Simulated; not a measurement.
The parent structure is KCl in the rock salt structure (space group Fm-3m, No. 225).

```yaml
crystal:
  lattice:
    - [0.00000, 3.19058, 3.19058]
    - [3.19058, 0.00000, 3.19058]
    - [3.19058, 3.19058, 0.00000]
  atoms:
    - { symbol: Cl, position: [0.00000, 0.00000, 0.00000] }
    - { symbol: K, position: [0.50000, 0.50000, 0.50000] }
```

Cartesian axes are those of the cell as printed.

Method: PBE (PAW; 420 eV plane waves; no SOC).

For the base:

Band gap: 5.05 eV
Electron mass: 0.45 mₑ (at Γ)
Valence-band top at Γ: 0.00, 0.00, 0.00 eV

The change: the cell is stretched by 3.04 % along z with no lateral relaxation, atoms relaxed at fixed cell.

Problem. Predict the new band gap.

Solution. The band gap falls by 0.10 eV to 4.95 eV.

Problem. What happens to the stress?

Solution. The stress (xx, yy, zz, yz, xz, xy; compression positive) amounts to (-0.18, -0.18, -0.88, 0.00, 0.00, 0.00) GPa.

Problem. What happens to the electron mass?

Solution. The electron mass goes from 0.45 mₑ (at Γ) to 0.44 mₑ along z, 0.47 mₑ across (at Γ).

Problem. What does the calculation give for the valence-band top at Γ after the change?

Solution. The valence-band top at Γ (three highest levels, from the VBM) changes from 0.00, 0.00, 0.00 eV to 0.00, 0.00, -0.01 eV.

Problem. Estimate the effect on the energy relative to the base.

Solution. The energy increases by 2.9 meV/atom.

The cells carry an imposed strain or load. Effective masses come from finite differences of ±0.01 Å⁻¹. No phonon test of stability was made.
